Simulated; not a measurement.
**ZnSe, response to strain**

Start from ZnSe in the zinc blende structure (space group F-43m, No. 216).

```yaml
crystal:
  lattice:
    - [0.00000, 2.81667, 2.81667]
    - [2.81667, 0.00000, 2.81667]
    - [2.81667, 2.81667, 0.00000]
  atoms:
    - { symbol: Zn, position: [0.00000, 0.00000, 0.00000] }
    - { symbol: Se, position: [0.25000, 0.25000, 0.25000] }
```

Cartesian axes are those of the cell as printed.

Strains are applied to the cell and any free atomic positions relax.

Level of theory: PBEsol (PAW; 420 eV plane waves; no spin-orbit coupling).

Notes on the quantities. pressure: mean of the normal stresses, compression positive; energy relative to the base: free energy F.

```
case                         pressure  energy relative to the base  band gap
---------------------------  --------  ---------------------------  --------
base                         0.00 GPa                   0 meV/atom   1.24 eV
tensor shear ε_xy = +0.86 %  0.01 GPa                +0.8 meV/atom   1.18 eV
tensor shear ε_xy = +1.71 %  0.01 GPa                +3.2 meV/atom         …
tensor shear ε_xy = +0.57 %  0.00 GPa                +0.4 meV/atom   1.20 eV
tensor shear ε_xy = +1.43 %  0.01 GPa                +2.3 meV/atom   1.14 eV
tensor shear ε_xy = +1.14 %  0.01 GPa                +1.4 meV/atom   1.16 eV
tensor shear ε_xy = +0.29 %  0.00 GPa                +0.1 meV/atom   1.22 eV
tensor shear ε_xy = +2.00 %  0.02 GPa                +4.4 meV/atom         …
```

Question: Complete the table.

Answer: 
- tensor shear ε_xy = +1.71 %, band gap: 1.12 eV
- tensor shear ε_xy = +2.00 %, band gap: 1.10 eV

No phonon test of stability was made.
